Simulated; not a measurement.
The program is run on MgB2 (P6/mmm, 3 atoms in the cell), and the run fails. The aim is a self-consistent single point with DFT, LDA (PW92), plane waves, PAW files made with PBE.

Cell that was meant: a = 2.9886 Å, b = 2.9886 Å, c = 3.4357 Å, α = 90.00°, β = 90.00°, γ = 120.00°.

Part of the input:

Input:
```yaml
    - [2.988641, 0.000000, 0.000000]
    - [-1.494321, 2.588239, 0.000000]
    - [0.000000, 0.000000, 3.435665]
 atoms:
    - { symbol: Mg, position_ang: [0.000000, 0.000000, 0.000000] }
    - { symbol: B, position_ang: [1.494322, 0.862745, 1.717833] }
    - { symbol: B, position_ang: [-0.000002, 1.725494, 1.717833] }
[...]
  mp_grid: { grid: [10, 10, 8] }
hamiltonian:
  xc: lda
  pseudopotentials: { kind: paw }
scf:
  occupations: { method: methfessel_paxton, width: 0.2 }
output:
```

Log, with long lists cut:

```
Error: YAML parse error: error: line 2 column 3: crystal: missing field `atoms` (a structure is typed as `lattice` and `atoms`, a molecule's as `atoms` in Å alone, or read from a run's directory, `checkpoint`)
 --> <input>:2:3
  |
1 | crystal:
2 |   lattice:
  |   ^ crystal: missing field `atoms` (a structure is typed as `lattice` and `atoms`, a molecule's as `atoms` in Å alone, or read from a run's directory, `checkpoint`)
3 |     - [2.988641, 0.000000, 0.000000]
4 |     - [-1.494321, 2.588239, 0.000000]
  |
```

Problem. Read the log: what does the program object to, and what is the fix?

Solution. The fault is broken indentation. In YAML the indentation decides which section a key belongs to. To fix it, restore the indentation. The program stopped before any SCF iteration.

In the sound input, `atoms` is indented as far as `lattice`, so that both belong to `crystal`:
```diff
- atoms:
+  atoms:
```

With that input, the run converged in 6 iterations: free energy E − TS (on the zero of these files) -2201.5703 eV; Fermi level (on the code's own zero) 10.02 eV; pressure 7.09 GPa (DFT, LDA (PW92), plane waves, PAW files made with PBE).

On the sound input: the starting cell comes from a database of computed structures (which also holds hypothetical and non-ambient phases and stackings), without a prior relaxation at this level. Its lattice was rescaled by a random factor within 2.5 % of one. With a pressure of about 7 GPa the cell is away from its equilibrium volume at this level. The program's pressure includes its estimate of the finite-basis (Pulay) stress.
